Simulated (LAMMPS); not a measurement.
Quenches with several potentials: a melt of Ni (fcc), cooled from 2590 K to 300 K at 1e+12 K/s, at zero pressure.

Interatomic potentials used:
- EAM-type CuNi.eam.alloy: classical MD, pair style eam/alloy, file CuNi.eam.alloy (LAMMPS); Onat and Durukanoglu, J Phys Cond Matt, 26, 035404 (2014)
- EAM-type Ni.adp: classical MD, pair style adp, file Ni.adp (LAMMPS); Mishin et al, Acta Mater, 53, 4029 (2005)
- EAM-type NiAlH_jea.eam.alloy: classical MD, pair style eam/alloy, file NiAlH_jea.eam.alloy (LAMMPS); Moody and Baskes, Modell Sim Mater Sci Eng, 3, 289-307 (1995)
- EAM-type smf7: classical MD, pair style eam, the elements' _smf7.eam files (smf7) (LAMMPS); Foiles, Phys Rev B 32, 7685 (1985)
- EAM-type universal-3 set of Foiles, Baskes and Daw: classical MD, pair style eam, the elements' _u3.eam files (universal-3 set of Foiles, Baskes and Daw) (LAMMPS); Foiles et al, Phys Rev B, 33, 7983 (1986)

| potential | state | density | coordination number | most common Ni-Ni-Ni angle | energy above the crystal | rough cost (ms per atom and simulated ps) |
|---|---|---|---|---|---|---|
| EAM-type CuNi.eam.alloy | crystallised | 8.74 g/cm³ (one sample) | 11.9 (counted to 3.06 Å) | at the 3° bin centred on 58.5°, after smoothing over three bins (mean of all 98°) | 0.024 eV/atom | 1 to 3 |
| EAM-type Ni.adp | crystallised | 8.84 g/cm³ (one sample) | 12.0 (counted to 3.02 Å) | at the 3° bin centred on 58.5°, after smoothing over three bins (mean of all 97°) | 0.041 eV/atom | 1 to 3 |
| EAM-type NiAlH_jea.eam.alloy | crystallised | 8.67 g/cm³ (one sample) | 12.0 (counted to 3.06 Å) | at the 3° bin centred on 58.5°, after smoothing over three bins (mean of all 98°) | 0.033 eV/atom | 1 to 3 |
| EAM-type smf7 | crystallised | 8.79 g/cm³ (one sample) | 12.0 (counted to 3.02 Å) | at the 3° bin centred on 58.5°, after smoothing over three bins (mean of all 97°) | 0.024 eV/atom | 1 to 3 |
| EAM-type universal-3 set of Foiles, Baskes and Daw | crystallised | 8.76 g/cm³ (one sample) | 12.1 (counted to 3.02 Å) | at the 3° bin centred on 58.5°, after smoothing over three bins (mean of all 97°) | 0.028 eV/atom | 1 to 3 |

Costs are rough: whole-run CPU time with set-up and analysis, from shared machines, in bands a factor of about three wide.

Caution: the cell keeps the atom count and shape of the starting crystal, which eases freezing. The Ni.adp cell held 864 atoms, the others 2048. The energy above the crystal comes from defects frozen in during a single run each, so its order doesn't rank the potentials.
